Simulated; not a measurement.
**MoSeS (P-6m2, No. 187, alternating MoS₂ and MoSe₂ layers; 12 atoms in the cell, which is the primitive cell doubled along c; start mp-1027580): smallest direct gap on the k points sampled by level of theory**

No measured value is used here.

| level (code) | value (eV) |
|---|---|
| LDA | 0.90 |
| PBEsol | 0.89 |
| r²SCAN | 0.95 |

At these levels the smallest gap is indirect and lower: LDA 0.65, PBEsol 0.66, r²SCAN 0.72 eV. Computed values are for a static lattice. Levels without +SOC have no spin–orbit coupling; where heavier elements are present it shifts gaps, mostly down, and can invert bands. The crystal itself was run without spin with LDA, PBEsol, r²SCAN; a magnetic state was not tried in these runs. Values are at the PBE-D3(BJ) cell. Cutoffs differ between the levels. The program's density-functional and Hartree–Fock values are scalar-relativistic unless marked +SOC, with PAW data made under PBE.

A start named mp-… is a Materials Project structure, which need not be a measured phase.

The program is a first-principles code.
